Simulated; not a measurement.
Cell and atoms of amorphous gallium oxide (Ga28O42): The frame is taken from the quench, at a set temperature of 300 K (mean kinetic temperature of the stretch 330 K), run with the CHGNet potential and a short-range wall. O atoms were pushed apart under 1.9 Å during the dynamics, to hinder bonds among them. The volume is set by the preparation, not predicted. It is a model cell: composition and starting density were chosen by hand, and all elements were melted together. The stretch lasted under a few ps.

```
Ga2O3
1.0
    9.73104     0.00000     0.00000
    0.00000     9.73104     0.00000
    0.00000     0.00000     9.73104
Ga O
28 42
Direct
  0.73514   0.69274   0.59904
  0.85066   0.92041   0.39630
  0.56471   0.42828   0.69985
  0.75326   0.43593   0.00536
  0.87517   0.14877   0.87893
  0.60026   0.30855   0.27345
  0.88303   0.39428   0.43339
  0.21736   0.52602   0.81780
  0.25554   0.85122   0.17985
  0.05751   0.15303   0.28597
  0.69301   0.91696   0.85304
  0.43711   0.36760   0.99612
  0.72972   0.16689   0.59495
  0.19127   0.24395   0.99827
  0.68773   0.70936   0.14285
  0.08722   0.70875   0.44039
  0.38274   0.69241   0.62945
  0.11433   0.20222   0.62152
  0.91339   0.69917   0.89362
  0.72179   0.05189   0.16278
  0.42533   0.11422   0.73280
  0.51908   0.99033   0.40237
  0.17652   0.42264   0.40204
  0.92729   0.42243   0.72168
  0.41840   0.81120   0.94879
  0.13616   0.95136   0.87937
  0.24847   0.96436   0.50714
  0.41235   0.57840   0.23986
  0.56251   0.23756   0.67768
  0.21757   0.78294   0.57284
  0.25337   0.57860   0.35563
  0.79781   0.04885   0.73181
  0.41400   0.05107   0.54661
  0.44467   0.38362   0.19266
  0.75505   0.05640   0.98697
  0.02917   0.52407   0.49444
  0.07772   0.04917   0.46402
  0.71867   0.86187   0.25050
  0.19136   0.16385   0.16638
  0.02517   0.58087   0.81340
  0.23486   0.27099   0.49232
  0.60519   0.57321   0.25315
  0.55069   0.72184   0.54296
  0.69943   0.00693   0.48066
  0.88443   0.07356   0.27539
  0.71125   0.30969   0.13191
  0.60524   0.79918   0.99835
  0.89724   0.76093   0.50168
  0.25053   0.43463   0.99483
  0.00950   0.33757   0.30740
  0.97761   0.87318   0.93576
  0.89981   0.27244   0.59443
  0.50924   0.95705   0.80752
  0.82649   0.61273   0.04680
  0.27920   0.92193   0.00202
  0.09214   0.82205   0.28601
  0.75352   0.50492   0.65660
  0.36590   0.22335   0.90466
  0.31057   0.69772   0.83475
  0.35334   0.92048   0.33726
  0.36399   0.71920   0.11433
  0.70330   0.33661   0.42558
  0.57068   0.46200   0.90041
  0.85423   0.33908   0.88017
  0.39924   0.50363   0.66785
  0.06417   0.13779   0.90454
  0.77920   0.75291   0.77235
  0.11026   0.36161   0.74338
  0.56209   0.11851   0.26113
  0.21503   0.03329   0.70979
```

The numbers are results of PBE, scalar-relativistic without spin-orbit coupling (plane waves to 420 eV, PAW), not measurements. Sampling: the zone centre alone; Fermi-Dirac width 0.02 eV; no spin polarisation.

Problem. What static pressure (without the ions' kinetic part) does the frame have on this sampling and cutoff?

Solution. 0.36 GPa

Problem. What forces act on the atoms?

Solution. 
```tsv
atom	Fx	Fy	Fz
Ga1	-0.35	0.15	-0.26
Ga2	0.40	-0.24	-0.76
Ga3	1.23	0.17	0.88
Ga4	-1.15	0.42	0.12
Ga5	0.55	-0.13	-0.07
Ga6	-0.95	0.52	0.53
Ga7	-0.28	0.06	-0.08
Ga8	-0.49	-0.96	0.74
Ga9	-1.83	1.15	2.63
Ga10	-0.59	-0.85	1.42
Ga11	-0.23	-0.04	-0.43
Ga12	0.51	0.92	1.04
Ga13	-0.62	-0.58	-0.76
Ga14	0.15	0.22	-0.19
Ga15	-0.62	-0.48	1.06
Ga16	-0.11	-0.27	-0.19
Ga17	0.38	0.13	0.53
Ga18	0.47	-0.30	-0.15
Ga19	0.40	1.50	0.78
Ga20	-0.11	0.00	2.66
Ga21	-0.72	-1.03	0.83
Ga22	0.74	0.29	-0.58
Ga23	-1.05	-2.07	0.70
Ga24	0.84	1.53	0.81
Ga25	1.75	-0.57	-1.20
Ga26	-0.21	0.78	-0.67
Ga27	-0.52	0.12	-0.40
Ga28	0.49	-0.29	-0.20
O29	1.41	0.89	-0.26
O30	0.26	-0.83	-0.33
O31	1.67	0.95	-0.81
O32	0.43	0.44	0.65
O33	0.23	0.28	0.68
O34	-1.56	0.15	-0.47
O35	-0.62	-0.73	-0.83
O36	-0.70	-0.06	0.04
O37	-0.12	0.61	0.26
O38	0.37	0.86	0.04
O39	0.75	-0.15	-0.60
O40	0.35	-0.54	-0.65
O41	0.10	0.59	-0.35
O42	0.11	1.39	-0.40
O43	0.43	0.32	0.39
O44	-0.25	0.55	0.87
O45	-0.51	-0.47	-0.26
O46	1.70	-0.48	-1.71
O47	-0.16	0.53	-0.77
O48	-0.82	1.01	-0.82
O49	-0.59	0.60	-0.58
O50	0.71	0.52	-0.28
O51	0.23	-0.70	-0.17
O52	0.65	-0.58	-0.23
O53	-0.38	-0.75	0.46
O54	0.02	-0.75	-0.26
O55	-1.40	1.95	0.17
O56	0.12	-0.29	-0.38
O57	-0.69	-0.24	-0.35
O58	0.13	-1.97	-1.35
O59	0.27	0.03	-1.80
O60	-0.26	-0.60	-0.47
O61	0.95	-2.60	1.07
O62	0.09	-0.21	1.20
O63	1.06	-0.25	0.18
O64	-0.08	-0.20	-0.16
O65	-1.46	0.15	-0.26
O66	-0.65	-0.30	0.10
O67	-1.18	1.37	0.46
O68	0.99	-0.80	-0.56
O69	0.60	-0.59	-0.63
O70	-0.23	0.78	0.42
```
(forces in eV/Å)
